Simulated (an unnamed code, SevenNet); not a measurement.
**Ti5Si3 (P6₃/mcm, No. 193): properties by level of theory**

```json
[
 {"level (code)": "SevenNet-0 (SevenNet)", "lattice constant a (Å)": "7.477", "c axis length (Å)": "5.122"},
 {"level (code)": "PBE-D4 (unnamed code)", "lattice constant a (Å)": "7.418", "c axis length (Å)": "5.086"},
 {"level (code)": "r²SCAN (unnamed code)", "lattice constant a (Å)": "7.446", "c axis length (Å)": "5.110"}
]
```

The unnamed code's density-functional and Hartree–Fock values are scalar-relativistic unless marked +SOC, with PAW data made under PBE.

The computed numbers hold no vibrational or temperature effects.

The unnamed code is a first-principles code.
